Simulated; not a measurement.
A set of cells, compared by their density of states at the Fermi level.

Cell A: Cu (fcc, Fm-3m), 1 atom in the cell; spin state with PBE: run without spin, k-point mesh 28×28×28 on the run's own vectors.
Space group Fm-3m (No. 225); a = 3.629 Å, b = 3.629 Å, c = 3.629 Å, α = 90.00°, β = 90.00°, γ = 90.00°

```json
[
 {"atom": "Cu", "site": "4a", "symmetry": "m-3m", "x": "0.0000", "y": "0.0000", "z": "0.0000"}
]
```
(The calculation used a cell of 1 atom; values per cell refer to that cell.)

Cell B: Ag (fcc, Fm-3m), 1 atom in the cell, k-point mesh 26×26×26 on the run's own vectors.
```
CELL_PARAMETERS angstrom
      0.00000     2.07413     2.07413
      2.07413     0.00000     2.07413
      2.07413     2.07413     0.00000
ATOMIC_POSITIONS crystal
  Ag 0.00000 0.00000 0.00000
```

Cell C: Pb (fcc, Fm-3m), 1 atom in the cell, k-point mesh 20×20×20 on the run's own vectors.
```
Pb
1.0
    0.00000     2.52111     2.52111
    2.52111     0.00000     2.52111
    2.52111     2.52111     0.00000
Pb
1
Cartesian
  0.00000   0.00000   0.00000
```

Cell D: Nb (bcc, Im-3m), 1 atom in the cell; spin state with PBE: run without spin, k-point mesh 26×26×26 on the run's own vectors.
Space group Im-3m (No. 229); a = b = c = 3.3114 Å, α = β = γ = 90.00°

```
atom  site  symmetry       x       y       z
----  ----  --------  ------  ------  ------
Nb      2a      m-3m  0.0000  0.0000  0.0000
```
(The calculation used a cell of 1 atom; values per cell refer to that cell.)

All numbers come from an electronic-structure code, plane waves with PAW, its PAW set soft_1, cutoff 420 eV. The structures are at rest with PBE. Neutral cells; Fermi-Dirac smearing of at most 0.10 eV in the solids, energies taken to zero width. Spin-orbit coupling is left out. A dispersion term ran beside these levels; it doesn't touch the electrons. Both spins, broadened by a Gaussian of 0.2 eV on the run's mesh.

Problem. Predict the density of states at the Fermi level (states/eV per atom) of each cell with PBE.

Solution. 
```
cell   PBE
----  ----
A     0.30
B     0.26
C     0.52
D      1.5
```

With PBE the value is lowest for B and highest for D.
